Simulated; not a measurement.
Start from CaSe in the rock salt structure (space group Fm-3m, No. 225; a = 5.958 Å). Axes: x, y, z lie along the cube axes.

Method: Kohn–Sham DFT with the PBE functional, run with PAW and 420 eV plane waves, no spin-orbit coupling.

Strains are applied to the cell and any free atomic positions relax; under biaxial strain the out-of-plane vector relaxes too.

One change was made to it. Results:

| quantity | base | after |
|---|---|---|
| energy relative to the base (free energy F) | 0 meV/atom | +8.4 meV/atom |
| shortest interatomic distance | 2.979 Å | 2.919 Å |

Question: Which of these changes matches the shifts?
(A) biaxial strain +1.50 %, plane normal [001], relaxed out of plane
(B) biaxial strain −2.00 %, plane normal [001], relaxed out of plane
(C) biaxial strain −3.00 %, plane normal [001], relaxed out of plane
(D) biaxial strain −1.50 %, plane normal [001], relaxed out of plane

Answer: B, biaxial strain −2.00 %, plane normal [001], relaxed out of plane. For comparison, the energy relative to the base in the other runs: biaxial strain −3.00 %, plane normal [001], relaxed out of plane gives +20 meV/atom; biaxial strain +1.50 %, plane normal [001], relaxed out of plane gives +4.1 meV/atom; biaxial strain −1.50 %, plane normal [001], relaxed out of plane gives +4.6 meV/atom.

Whether these cells are dynamically stable was not tested.
